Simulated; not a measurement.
## (Al,Ga)(P,As): Al₅Ga₂₂As₁₇P₁₀

A 54-atom cell of (Al,Ga)(P,As) started in the zinc blende structure, site fractions Al 0.185, Ga 0.815, P 0.370, As 0.630, short-range order -0.02 among the nearest mixed sites of the first mixed sublattice (0 is random, a negative value favours unlike neighbours), space group P1 at the end.

The mixing enthalpy is taken against the end members in the zinc blende type, relaxed in the same cell and mesh, weighted by the products of the site fractions.

Computed with PBE (plane waves to 420 eV, PAW). No spin–orbit coupling; PBE gaps are too small against experiment. Its k-point mesh 2×2×2 shifted by 0.5, 0.5, 0.5, Fermi–Dirac width 0.01 eV.

| Property | Value |
|---|---|
| volume per atom | 22.57 Å³ |
| As–Ga bonds (within 1.22 times the sum of covalent radii) | 2.473 Å on average, from 2.457 to 2.493 (57) |
| Ga–P bonds (within 1.22 times the sum of covalent radii) | 2.406 Å on average, from 2.393 to 2.420 (31) |
| Al–As bonds (within 1.22 times the sum of covalent radii) | 2.462 Å on average, from 2.452 to 2.476 (11) |
| Al–P bonds (within 1.22 times the sum of covalent radii) | 2.417 Å on average, from 2.402 to 2.437 (9) |
| mixing enthalpy per site of the first mixed sublattice | 17 meV |
| departure of the mean lattice parameter from Vegard's line | under 0.15 %, inside the noise of the relaxations |
| PBE gap over the mesh and listed points off it | 0.85 eV |

```xyz
54
Lattice="-0.0103 8.4726 8.4739 8.4744 -0.0098 8.4734 8.4748 8.4726 -0.0103" Properties=species:S:1:pos:R:3 pbc="T T T"
Ga    -0.0758    -0.0049    -0.0075
Ga     2.8231     2.8212    -0.0047
Ga     5.7240     5.6529    -0.0119
Al     2.8260    -0.0032     2.8281
Ga     5.6835     2.7857     2.7827
Ga     8.4774     5.6435     2.7467
Ga     5.6877     0.0219     5.6901
Ga     8.4781     2.7502     5.6478
Ga    11.3364     5.6030     5.5952
Ga    -0.0405     2.8569     2.7840
Ga     2.8194     5.6459     2.8285
Ga     5.6448     8.4736     2.7438
Al     2.8208     2.8139     5.6416
Ga     5.6771     5.6798     5.6864
Ga     8.4389     8.4345     5.6827
Ga     5.6802     2.7828     8.5050
Ga     8.3978     5.6411     8.4721
Ga    11.3348     8.5048     8.5041
Ga    -0.0441     5.6169     5.6913
Ga     2.7804     8.5118     5.6011
Al     5.6385    11.3684     5.6425
Ga     2.7813     5.6054     8.5118
Ga     5.7152     8.4704     8.4724
Al     8.4318    11.3315     8.5010
Ga     5.6371     5.5723    11.2966
Ga     8.4736     8.5355    11.2949
Al    11.2915    11.2912    11.2936
As     1.3876     1.4045     1.4046
As     4.2622     4.2393     1.3981
P      7.0620     7.0602     1.3883
As     4.2546     1.4058     4.2366
As     7.0773     4.2260     4.2260
As     9.8781     7.0459     4.2208
P      7.0628     1.4059     7.0756
As     9.8716     4.2256     7.0497
As    12.7308     7.0512     7.0623
As     1.3886     4.2301     4.2416
As     4.2454     7.0785     4.2252
As     7.0369     9.8945     4.2266
As     4.2425     4.2170     7.0810
P      7.0582     7.0576     7.0762
As     9.8665     9.9000     7.0827
P      7.0385     4.2198     9.8777
As     9.8699     7.0688     9.8816
P     12.7165     9.8993     9.8898
As     1.3868     7.0629     7.0686
As     4.2510     9.8940     7.0454
P      7.0527    12.7002     7.0705
As     4.2439     7.0454     9.8868
P      7.0772     9.8935     9.8734
P      9.8706    12.6803     9.8880
As     7.0566     7.0529    12.7075
P      9.8802     9.9023    12.6876
P     12.7049    12.6743    12.6824
```
